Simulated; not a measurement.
**Antifluorite Na2Te**

These are PBE+SOC (PAW) values and carry that method's errors.

Numerical settings: plane-wave cutoff 520 eV, PAW data made under PBE.

Cell: relaxed at this level.

```
Quantity                             Value
---------------------------  -------------
equilibrium volume per atom  32.87 Å³/atom
lattice parameter a                7.334 Å
```
